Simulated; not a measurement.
A self-consistent single point of LaPt3 (P4mm, 4 atoms in the cell) with the unnamed code.

Level of theory: LDA (PW92), default PAW files made with PBE (plane waves; the unnamed code).

```
CELL_PARAMETERS angstrom
      4.19336     0.00000     0.00000
      0.00000     4.19336     0.00000
      0.00000     0.00000     4.19336
ATOMIC_POSITIONS crystal
  La 0.00000 0.00000 0.01192
  Pt 0.00000 0.50000 0.50000
  Pt 0.50000 0.00000 0.50000
  Pt 0.50000 0.50000 0.00000
```

Reference input (self-consistent single point, DFT, LDA (PW92), plane waves, default PAW files made with PBE): basis.ecutwfc = 30.9 Ry; kpoints.mp_grid.grid = 8 8 8; hamiltonian.xc = lda; hamiltonian.pseudopotentials = {kind: paw} (the program's default PAW files); scf.occupations.method = gaussian; scf.occupations.width = 0.0073 Ry. This run's input differs from it in these lines:

Unnamed-code input:
```diff
@@ -14,3 +14,3 @@
 kpoints:
-  mp_grid: { grid: [8, 8, 8] }
+  mp_grid: { grid: [13, 13, 13] }
 hamiltonian:
@@ -19,3 +19,3 @@
 scf:
-  occupations: { method: gaussian, width: 0.0073 Ry }
+  occupations: { method: fermi_dirac, width: 0.0735 Ry }
 output:
```

The program printed (abridged):

```
SCF iter   1: F=—  HF=-42819.018567 eV  |F-HF|=—  |Δ(HF+E_count)|=         —  Δρ=5.75e-2  dr2=4.37e0  ethr=1.77e-3  ⟨swp⟩=6.1  Hψ=37156  notcnv=0
all-band conjugate gradients solve this SCF's bands
preconditioner: auto → Kerker (q_TF=auto, 2.672 Å⁻¹)
SCF iter   2: F=—  HF=-42818.699076 eV  |F-HF|=—  |Δ(HF+E_count)|=   3.19e-1  Δρ=3.34e-2  dr2=1.50e0  ethr=1.77e-3  ⟨swp⟩=1.0  Hψ=12348  notcnv=0
   [... lines left out ...]
SCF iter   5: F=—  HF=-42818.484641 eV  |F-HF|=—  |Δ(HF+E_count)|=   2.60e-5  Δρ=1.56e-4  dr2=1.97e-5  ethr=6.44e-7  ⟨swp⟩=2.1  Hψ=19808  notcnv=0
SCF iter   6: F=—  HF=-42818.484640 eV  |F-HF|=—  |Δ(HF+E_count)|=   1.22e-6  Δρ=4.26e-5  dr2=1.34e-6  ethr=3.03e-8  ⟨swp⟩=1.7  Hψ=12612  notcnv=0
SCF iter   7: F=—  HF=-42818.484640 eV  |F-HF|=—  |Δ(HF+E_count)|=   2.80e-7  Δρ=1.17e-5  dr2=1.18e-7  ethr=1.54e-10  ⟨swp⟩=7.6  Hψ=44539  notcnv=0
SCF iter   8: F=-42818.484640 eV  HF=-42818.484640 eV  |F-HF|=6.20e-9  |Δ(HF+E_count)|=   2.63e-8  Δρ=2.50e-6  dr2=7.84e-9  ethr=1.54e-10  ⟨swp⟩=4.8  Hψ=31891  notcnv=0
SCF 1 converged in 8 iterations: F = -42818.484640 eV  dr2 = 7.84e-9
Free energy (F): -42818.484640 eV
Internal energy: -42808.435730 eV  (E = F + TS)
E sigma→0 (E₀):  -42813.460185 eV
Entropy (-TS):   -10.048909 eV (-2512.227 meV/atom)
Fermi energy:    19.598928 eV
--- Forces (eV/Å), atoms counted from 1 ---
  atom   1  La     0.00000000     0.00000000    -0.51124234
  atom   2  Pt     0.00000000     0.00000000     0.27756304
  atom   3  Pt     0.00000000     0.00000000     0.27756304
  atom   4  Pt    -0.00000000     0.00000000    -0.04388813
--- Stress (GPa, compression-positive) ---
        7.395395       0.000000       0.000000
        0.000000       7.395395       0.000000
        0.000000       0.000000       7.370966
  P = ⅓ Tr σ = 7.3873 GPa (73.873 kbar)
  The stress holds the Pulay correction. Without it, at fixed plane waves, as pw.x and ABINIT print it: P = 7.3586 GPa
```

The run converged in 8 iterations. Against the reference run the free energy drops by 1.04 eV/atom, the pressure goes from -6.39 to 7.39 GPa and the largest force goes from 0.441 to 0.511 eV/Å.

The starting cell comes from a database of computed structures (which also holds hypothetical and non-ambient phases and stackings), without a prior relaxation at this level. Its lattice was rescaled by up to half a per cent. One atom was moved a little off its site on purpose. Spin polarisation is off. The Fermi–Dirac width of 0.0735 Ry (1 eV) stands for very hot electrons, and the drop in free energy and the positive pressure come mainly from it, not from the denser mesh. With the reference run's narrow smearing the pressure is -6.39 GPa: the cell is larger than its equilibrium volume at this level. The unnamed code's pressure includes its estimate of the finite-basis (Pulay) stress.

Cost on one core of a shared machine: roughly 80 s.
